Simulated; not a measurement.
Consider the following.

```
CaBr2
1.0
    6.86508     0.00000     0.00000
    0.00000     6.73708     0.00000
    0.00000     0.00000     4.32239
Ca Br
2 4
Direct
  0.00000   0.00000   0.00000
  0.50000   0.50000   0.50000
  0.32264   0.28233   0.00000
  0.82264   0.21767   0.50000
  0.17736   0.78233   0.50000
  0.67736   0.71767   0.00000
```

The cell is rutile-type CaBr2 stretched by 1.9% along x, with the other cell lengths held fixed and the atoms relaxed. No spin polarisation.

The values are results of DFT with PBEsol, PAW potentials and a 420 eV plane-wave cutoff, no SOC, not measurements. Γ-centred 5×5×8 mesh, Fermi–Dirac width 0.05 eV.

Predict the valence-band top at Γ and gap character.

The valence-band top at Γ (three highest levels, from the VBM) is 0.00, -0.18, -0.21 eV and the gap character is direct at Γ.

No symmetry-breaking start was tried, so stability is untested.
